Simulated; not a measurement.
Cost and result by functional for the adsorption energy of NH2 on the 1x1 (100) surface of rock-salt MgO (cut with top plane Mg + O), one in a 2x2 cell, started at the site 'top Mg', in the program (plane waves, PAW). Single points on the PBE structure, on one kind of machine; costs are rough ratios of the slab run's core time (references not counted) to the cheapest single point. r2SCAN's cost holds its higher cutoff (500 against 420 eV). Differences are taken against r2SCAN for comparison alone: no measured value is at hand, so the table doesn't rank accuracy. The points keep PBE's geometry, so the relaxation of a polaron and the settling of charge on one site are left out.

Host crystal: rock-salt MgO, with a band gap (PBE, scalar-relativistic without spin-orbit coupling).

Slab: 35 atoms, 6.4 Å thick at the start under the adsorbate (thin: gaps and levels are the slab's own); k 3x3x1, smearing 0.01 eV, dipole-corrected; 16 atoms held, the rest relaxed; held to the start's symmetry, so lower structures may exist; spin-polarised, ending with about 1.0 μB a cell; orders that need a larger cell were not tried, no spin-orbit, no U, no dispersion correction. At the end it is bonded to Mg. In PBE this state lies 0.09 eV over the lowest of the starts that converged ('bridge Mg-O (span 2.1 Å)'). These notes are the PBE run's. RPBE: The program's check for a lower electronic state was not made. r2SCAN: The program's check for a lower electronic state was not made. Adsorption energies are against NH3(g) − ½ H2(g). A negative adsorption energy means that the adsorbate is more stable on the surface than in its reference.

```tsv
functional	relative cost	adsorption energy (eV)	less r2SCAN (eV)
RPBE	1	2.13	0.16
r2SCAN	1	1.98	0.00
PBE (the relaxed run's value)	–	2.13	0.15
```

The values span 0.16 eV, while the single points' costs differ by a factor of roughly 1. Differences are of unrounded values.

The program is a first-principles code.
